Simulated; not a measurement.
A periodic model of liquid or glassy (it is in mid-quench) Si$_{24}$O$_{47}$F$_{2}$: The frame is taken from the quench, at a set temperature of 2537 K (mean kinetic temperature of the ramp that ends there 2765 K), run with the CHGNet potential and a short-range wall. O and F atoms were pushed apart under 1.9 Å during the dynamics, to hinder bonds among them. The volume is set by the preparation, not predicted. It is a model cell: composition and starting density were chosen by hand, and all elements were melted together. The stretch lasted under a few ps.

```
F2O47Si24
1.0
   10.32905     0.00000     0.00000
    0.00000    10.32905     0.00000
    0.00000     0.00000    10.32905
Si O F
24 47 2
Cartesian
  8.55350   4.45926   2.99067
  4.38879   3.31499  10.10599
  7.19702   3.02575   0.44856
  1.16816   0.34115   9.55107
  8.57554   6.93073   9.55186
  8.90636   9.82878   8.66920
  6.92378   4.26896   5.40898
  4.22660   0.42053   9.10541
  0.61936   5.31912   9.46266
  8.68308   9.97904   5.57186
  4.10673   5.56510   5.31310
  6.73751   0.03811   0.39653
  2.45872   1.49663   1.69850
  4.12007   0.60332   6.20448
  8.08148   7.53455   2.10759
  1.92207   5.72860   4.00573
  6.56058   1.63243   4.00505
  6.00640   9.24008   3.76055
  1.31860   4.01714   1.81431
  1.78028   2.38325   7.10256
  2.95861   5.02346   8.07682
  0.22118   8.42994   3.72469
  8.19238   4.27539   8.42281
  3.05145   9.57312   3.71544
  6.65127   1.57374   0.66726
 10.13505  10.16785   9.75253
  3.66806   4.68814   9.60996
  5.21354  10.15715   0.06140
  3.26221   1.91828   6.47370
  7.78023   5.59711   9.21073
  9.35005   8.34306   2.50015
  5.50366   3.95932   0.58067
  1.54903   2.76897   2.72257
  9.91993   4.28126   8.75689
  4.32551   5.45876   6.99356
  7.33139   3.03833   9.04127
  2.90077   9.88441   5.23156
  6.61044   2.65493   5.26621
  7.88632   0.07450   9.68525
  2.49610   4.59490   4.98521
  4.46351   8.75209   3.84115
  6.63899   0.37449   2.97918
 10.12949   4.57287   2.25751
  3.40867   2.23968   0.75557
  7.31159   8.95698   5.03400
  3.22891   0.71003   2.97112
  2.30425   5.12636   2.52381
  7.70415   7.40838   0.46024
 10.21163   6.42252  10.26673
  4.87056   9.96626   7.38315
  8.40552   3.60171   1.16783
  1.95993   4.06515   7.08162
  8.20044   4.45752   4.47188
  3.61700   6.67920   4.26678
  1.49095   9.10453   2.88309
  4.66495   1.93383   9.06606
  0.50217   6.77462   3.95319
  8.82625   8.08115   8.40594
  8.19306   0.94582   4.85857
  1.74069   6.04523   8.50110
  8.47514   0.08407   7.13865
  7.62491   4.49179   6.94844
  1.56575   0.56098   0.88404
  8.01122   6.04598   2.66937
  2.86779  10.18754   9.44495
  1.33927   1.90481   8.67185
 10.06693   9.42716   4.94279
  1.38961   4.27031   0.25810
  6.71315   8.27259   2.62915
  5.14357   0.71060   5.02244
  5.63494   5.27849   5.10658
  0.50682   1.85285   6.18487
  7.01137   2.87187   3.05579
```

Method: PBE, scalar-relativistic without spin-orbit coupling (plane waves to 420 eV, PAW). Sampling: the zone centre alone; Fermi-Dirac width 0.1 eV; no spin polarisation.

Task: What static pressure (without the ions' kinetic part) does the frame have on this sampling and cutoff?

Result: 0.32 GPa

Task: List the forces that the calculation returns.

Result: 
```
atom     Fx     Fy     Fz
----  -----  -----  -----
Si1    3.85   3.24  -8.66
Si2   -3.53  -3.80  -0.47
Si3   -4.48   1.79  -3.60
Si4   11.58   6.73   2.25
Si5    2.93  -0.68   1.42
Si6   -0.41  -3.54  -3.77
Si7   -0.59  -1.29   3.23
Si8    5.71  -1.82  -2.10
Si9    1.48  -2.97   1.00
Si10  -4.51  -0.78  -2.48
Si11  -3.07  -0.69   1.42
Si12  -2.19   0.83   1.37
Si13  -0.40   1.24   6.93
Si14  -0.78  -4.66  -1.56
Si15  -3.07  -1.51  -0.59
Si16   1.80   2.43  -2.47
Si17   2.19  -2.77   5.57
Si18   3.91   0.25   1.70
Si19  -2.24   3.67   1.59
Si20  -0.78   1.17  -0.27
Si21   1.47   0.23  -1.29
Si22   0.14  -0.69  -2.43
Si23   1.83  -0.54  -0.27
Si24  -1.78   1.26  -1.73
O25    0.19   0.63   2.04
O26   -5.32  -3.46  -2.12
O27   -0.85  -0.77  -3.66
O28   -1.23  -2.18  -1.30
O29   -1.71   0.62   1.49
O30   -0.63   1.09  -0.29
O31    2.59   1.44   1.44
O32    6.37  -0.70   1.99
O33    1.76  -5.06  -2.06
O34   -2.64  -0.58  -1.83
O35   -3.98  -0.04   1.72
O36    1.06   0.12   1.98
O37   -0.40   1.54   4.60
O38   -1.69   3.00   1.64
O39   -1.27  -0.67   0.20
O40    1.76   0.82   0.59
O41    1.63   0.63  -1.99
O42   -2.06  -1.34  -0.83
O43   -1.33  -0.21   3.12
O44    2.75   3.44  -2.06
O45   -0.74   0.26  -0.39
O46   -0.12   0.03  -1.97
O47   -0.41   1.41   0.01
O48    0.25   2.27   1.82
O49   -4.16   3.29  -0.42
O50   -2.72   3.12   2.65
O51    0.65   1.47   3.01
O52    0.51  -2.71   2.98
O53    0.93  -0.08   2.34
O54   -2.95  -1.00   0.45
O55    2.08  -0.68   2.76
O56   -0.01   3.38  -0.54
O57    2.26  -0.44   1.37
O58    0.22   2.13   0.90
O59   -0.99   2.79  -2.33
O60    0.55   0.17   0.17
O61    2.30  -1.23   3.42
O62   -0.68  -0.05  -2.59
O63   -3.70  -1.34  -2.71
O64    0.19  -2.35   0.18
O65   -5.68  -2.09  -1.18
O66   -0.02  -2.79  -0.45
O67    0.74  -1.52   0.31
O68   -0.64   0.43  -2.29
O69   -0.42   0.03  -1.10
O70    3.37   1.14  -3.11
O71    3.88  -1.90  -1.51
F72    1.73   0.80   0.88
F73   -0.49   0.02  -2.16
```
(forces in eV/Å)
